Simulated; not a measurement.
Here is the system:

```xyz
4
Lattice="3.5340 0.0000 0.0000 0.0000 4.0099 0.0000 0.0000 0.0000 4.8453" Properties=species:S:1:pos:R:3 pbc="T T T"
Sn     1.7670     0.0000     1.1521
Sn     0.0000     2.0050     3.6932
O      0.0000     0.0000    -0.1141
O      1.7670     2.0050     0.1141
```

The cell and atoms were relaxed under 2 GPa of uniaxial compression along x, with the other stresses at zero. No spin polarisation.

Calculations: r2SCAN+rVV10, scalar-relativistic without spin-orbit coupling. k-mesh 9×9×7 (Γ-centred); smearing 0.05 eV (Fermi–Dirac).

Q: Estimate the gap character.

A: Indirect, k = (0.111, 0, 0) in the run's primitive reciprocal basis → S, with the valence edge taken at a point of the k-mesh and the conduction edge at S = (0.5, 0.5, 0), which was computed separately, since this mesh doesn't contain it.

Q: Estimate the space group.

A: Pmmn (No. 59).

Q: What band gap does the calculation give?

A: Under 0.05 eV.

Relaxations keep the symmetry that start and load share; stability was not tested. A zero or small gap at this level can be the functional's error rather than a property of the material.
